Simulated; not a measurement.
For chalcopyrite LiInTe2, LDA (plane waves, PAW) gives:

* **lattice parameter a**: 6.313 Å
* **lattice parameter c**: 12.470 Å
* **bulk modulus B0**: 28.6 GPa

**Question.** What does r²SCAN+rVV10 (plane waves, PAW) give for the same quantities?

**Answer.** 
- lattice constant a: 6.439 Å (increases by 2.0 %)
- lattice parameter c: 12.602 Å (grows by 1.1 %)
- bulk modulus: 27.7 GPa (decreases by 3.1 %)

Changes are worked out from the printed values.

Unless a cell is named, each level is at its own relaxed cell (LDA 31.06, r²SCAN+rVV10 32.66 Å³/atom).

The program's density-functional and Hartree–Fock values are scalar-relativistic unless marked +SOC, with PAW data made under PBE.
